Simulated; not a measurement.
No gap correction and no spin-orbit coupling; mid-gap values are interpolated between computed energies.

A. RbI (Fm-3m, rock salt, 2 atoms a cell, 50.3 Å³ an atom), along the normal of (110)
B. CsF (Fm-3m, rock salt, 2 atoms a cell, 27.2 Å³ an atom), along the normal of (110)
C. LiI (Fm-3m, rock salt, 2 atoms a cell, 26.6 Å³ an atom), along the normal of (111)

Problem. Put the candidates in order of mid-gap decay constant of the slowest evanescent state, highest first, for r2SCAN.

Solution. B (0.45 1/Å), A (0.33 1/Å), C (0.29 1/Å)
